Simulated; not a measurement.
# MoTe2 with two functionals, Te → Se

Start from MoTe$_{2}$ in the 2H-MoS2 type structure (space group P6_3/mmc, No. 194; a = 3.497 Å, c = 13.696 Å; layered, stacked along the Cartesian z axis).

(Cell as relaxed with PBE-D3(BJ).)

Levels (PAW): PBE-D3(BJ) (420 eV, spin-orbit coupling left out); r2SCAN+rVV10 (500 eV, no SOC).

Each level relaxes its own structure.

| base | PBE-D3(BJ) | r2SCAN+rVV10 |
|---|---|---|
| volume per atom | 24.17 Å³ | 25.68 Å³ |
| lattice parameter a | 3.497 Å | 3.542 Å |
| band gap | 0.60 eV | 0.87 eV |

Modification: every Te is replaced by Se; the structure is relaxed again.

```json
[
 {"quantity": "volume per atom", "PBE-D3(BJ)": "19.73 Å³", "r2SCAN+rVV10": "(withheld)"},
 {"quantity": "shift of the gap caused by the change", "PBE-D3(BJ)": "+0.14 eV", "r2SCAN+rVV10": "(withheld)"}
]
```

Predict the r2SCAN+rVV10 column.


- volume per atom, r2SCAN+rVV10: 20.64 Å³
- shift of the gap caused by the change, r2SCAN+rVV10: +0.11 eV

PBE-D3(BJ)'s volume per atom lies 0.91 Å³ below r2SCAN+rVV10's (4.4 %); PBE-D3(BJ)'s shift of the gap caused by the change lies 0.03 eV above r2SCAN+rVV10's. Neither level is exact; r2SCAN+rVV10 is the comparison here, not a measurement.

Spin-orbit coupling, missing from the scalar runs, can matter with Te. Stability against distortions was not tested. The D3 term's C6 switches between coordination references near this geometry, which can add small steps to energies.
